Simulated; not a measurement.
Base system: ZnGeAs₂ in the chalcopyrite structure (space group I-42d, No. 122; a = 5.655 Å, c = 11.187 Å). Axes: x, y, z lie along a, b, c of the conventional cell.

Level of theory: PBEsol, PAW, 420 eV (no SOC).

It is then changed as follows: every lattice vector is shortened by 0.75 %; the atoms relax in the strained cell.

Q: Predict the stress tensor and what it implies for the stiffness.

A: Stress of the strained cell less that of the base (GPa, compression positive):
```
   1.62    0.00    0.00
   0.00    1.62    0.00
   0.00    0.00    1.62
```

Then B = −ΔP/(ΔV/V₀) with ΔV/V₀ = -0.0223 gives secant stiffness values (nonlinear terms included at this strain): B (at held cell shape, above the free-shape value) ≈ 73 GPa.

Whether these cells are dynamically stable was not tested.
